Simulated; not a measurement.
# Response to strain in PbTiO3

The parent structure is PbTiO3 in the cubic perovskite structure (space group Pm-3m, No. 221; a = 3.967 Å). Axes: x, y, z lie along the cube axes.

Strains are applied to the cell and any free atomic positions relax; under biaxial strain the out-of-plane vector relaxes too.

Calculations: PBE (plane waves to 420 eV, PAW, no spin-orbit coupling), earlier PAW set.

Candidates:
(a) isotropic strain +0.43 %
(b) biaxial strain +3.87 %, plane normal [110], relaxed out of plane
(c) isotropic strain −0.68 %

Notes on the quantities. energy relative to the base: free energy F.

### Question
Order them by energy relative to the base, lowest first.

### Answer
(a) isotropic strain +0.43 % (+1.1 meV/atom), (c) isotropic strain −0.68 % (+2.9 meV/atom), (b) biaxial strain +3.87 %, plane normal [110], relaxed out of plane (+35 meV/atom)

Whether these cells are dynamically stable was not tested. All final runs are without spin polarisation. Many cubic perovskites are stable only at high temperature; tilts and polar distortions were not tested. This is not the structure that PbTiO3 has at room temperature and ambient pressure.

The program is an electronic-structure code.
